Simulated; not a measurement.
(GaAs)7/(ZnSe)7 wurtzite (11-20) superlattice on GaAs (GaAs and ZnSe held in this type, which need not be the stable form), space group Pmc2_1.

```yaml
crystal:
  lattice:
    - [7.01270, 0.00000, 0.00000]
    - [0.00000, 6.67414, 0.00000]
    - [0.00000, 0.00000, 28.35285]
  atoms:
    - { symbol: Ga, position: [0.99454, 0.99933, 0.00250] }
    - { symbol: As, position: [0.00103, 0.37026, 0.99944] }
    - { symbol: Ga, position: [0.67212, 0.49933, 0.00250] }
    - { symbol: As, position: [0.66563, 0.87026, 0.99944] }
    - { symbol: Ga, position: [0.50434, 0.99191, 0.07146] }
    - { symbol: As, position: [0.49636, 0.36634, 0.07157] }
    - { symbol: Ga, position: [0.16233, 0.49191, 0.07146] }
    - { symbol: As, position: [0.17031, 0.86634, 0.07157] }
    - { symbol: Ga, position: [0.00142, 0.99298, 0.14290] }
    - { symbol: As, position: [0.99865, 0.36710, 0.14320] }
    - { symbol: Ga, position: [0.66525, 0.49298, 0.14290] }
    - { symbol: As, position: [0.66802, 0.86710, 0.14320] }
    - { symbol: Ga, position: [0.50114, 0.99315, 0.21446] }
    - { symbol: As, position: [0.49885, 0.36722, 0.21446] }
    - { symbol: Ga, position: [0.16553, 0.49315, 0.21446] }
    - { symbol: As, position: [0.16782, 0.86722, 0.21446] }
    - { symbol: Ga, position: [0.00142, 0.99298, 0.28601] }
    - { symbol: As, position: [0.99865, 0.36710, 0.28571] }
    - { symbol: Ga, position: [0.66525, 0.49298, 0.28601] }
    - { symbol: As, position: [0.66802, 0.86710, 0.28571] }
    - { symbol: Ga, position: [0.50434, 0.99191, 0.35745] }
    - { symbol: As, position: [0.49636, 0.36634, 0.35734] }
    - { symbol: Ga, position: [0.16233, 0.49191, 0.35745] }
    - { symbol: As, position: [0.17031, 0.86634, 0.35734] }
    - { symbol: Ga, position: [0.99454, 0.99933, 0.42641] }
    - { symbol: As, position: [0.00103, 0.37026, 0.42947] }
    - { symbol: Ga, position: [0.67212, 0.49933, 0.42641] }
    - { symbol: As, position: [0.66563, 0.87026, 0.42947] }
    - { symbol: Zn, position: [0.50249, 0.00331, 0.49892] }
    - { symbol: Se, position: [0.50285, 0.38060, 0.50022] }
    - { symbol: Zn, position: [0.16417, 0.50331, 0.49892] }
    - { symbol: Se, position: [0.16381, 0.88060, 0.50022] }
    - { symbol: Zn, position: [0.99585, 0.00981, 0.57186] }
    - { symbol: Se, position: [0.00309, 0.38276, 0.57203] }
    - { symbol: Zn, position: [0.67082, 0.50981, 0.57186] }
    - { symbol: Se, position: [0.66357, 0.88276, 0.57203] }
    - { symbol: Zn, position: [0.49847, 0.00914, 0.64336] }
    - { symbol: Se, position: [0.50129, 0.38270, 0.64292] }
    - { symbol: Zn, position: [0.16820, 0.50914, 0.64336] }
    - { symbol: Se, position: [0.16538, 0.88270, 0.64292] }
    - { symbol: Zn, position: [0.99909, 0.00874, 0.71446] }
    - { symbol: Se, position: [0.00079, 0.38239, 0.71446] }
    - { symbol: Zn, position: [0.66758, 0.50874, 0.71446] }
    - { symbol: Se, position: [0.66588, 0.88239, 0.71446] }
    - { symbol: Zn, position: [0.49847, 0.00914, 0.78555] }
    - { symbol: Se, position: [0.50129, 0.38270, 0.78599] }
    - { symbol: Zn, position: [0.16820, 0.50914, 0.78555] }
    - { symbol: Se, position: [0.16538, 0.88270, 0.78599] }
    - { symbol: Zn, position: [0.99585, 0.00981, 0.85705] }
    - { symbol: Se, position: [0.00309, 0.38276, 0.85688] }
    - { symbol: Zn, position: [0.67082, 0.50981, 0.85705] }
    - { symbol: Se, position: [0.66357, 0.88276, 0.85688] }
    - { symbol: Zn, position: [0.50249, 0.00331, 0.92999] }
    - { symbol: Se, position: [0.50285, 0.38060, 0.92869] }
    - { symbol: Zn, position: [0.16417, 0.50331, 0.92999] }
    - { symbol: Se, position: [0.16381, 0.88060, 0.92869] }
```

The numbers are results of PBE (plane waves to 420 eV, PAW), not measurements. Spin–orbit coupling is left out; PBE gaps are too small against experiment. Its k-point mesh 5×5×1, Fermi–Dirac width 0.01 eV.

Problem. List the levels next to the gap at Γ of this cell's own (folded) zone, from the top of the valence band (the table ends after a fixed count of bands, which can cut a degenerate set).

Solution. 
```csv
band,E − E_v (eV)
v4,-0.337
v3,-0.248
v2,-0.133
v1,-0.001
c1,0.379
c2,1.058
c3,1.518
c4,1.565
```
